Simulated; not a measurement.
```xyz
24
Lattice="4.0631 0.0000 0.0000 -2.0315 3.5187 0.0000 0.0000 0.0000 39.6573" Properties=species:S:1:pos:R:3 pbc="T T T"
Mg     0.0000     0.0000     0.1143
S      0.0000     0.0000     2.5875
Zn     0.0000     2.3458     3.2800
Se     0.0000     2.3458     5.7617
Zn     2.0315     1.1729     6.5811
Se     2.0315     1.1729     9.0630
Zn     0.0000     0.0000     9.8863
Se     0.0000     0.0000    12.3679
Zn     0.0000     2.3458    13.1915
Se     0.0000     2.3458    15.6731
Zn     2.0315     1.1729    16.4967
Se     2.0315     1.1729    18.9784
Zn     0.0000     0.0000    19.8020
Se     0.0000     0.0000    22.2837
Zn     0.0000     2.3458    23.1073
Se     0.0000     2.3458    25.5890
Zn     2.0315     1.1729    26.4126
Se     2.0315     1.1729    28.8943
Zn     0.0000     0.0000    29.7178
Se     0.0000     0.0000    32.1994
Zn     0.0000     2.3458    33.0233
Se     0.0000     2.3458    35.5042
Zn     2.0315     1.1729    36.3284
Se     2.0315     1.1729    38.8062
```

All values below come from PBE (plane waves to 420 eV, PAW). No spin–orbit coupling; PBE gaps are too small against experiment. Its k-point mesh 9×9×1, Fermi–Dirac width 0.01 eV.

Task: This cell holds two materials in layers. Name them, and give its gap.

Result: A (111) superlattice of 1 double layers of MgS and 11 of ZnSe (both in the zinc blende type), in-plane lattice that of GaAs; the cell holds Mg1S1Zn11Se11 (MgS held in this type, which need not be the stable form).
- strain of bulk MgS held on this lattice, in plane and along the normal: +0.84 %, then -0.65 %
- PBE gap of the superlattice over the mesh and listed points off it: 1.15 eV
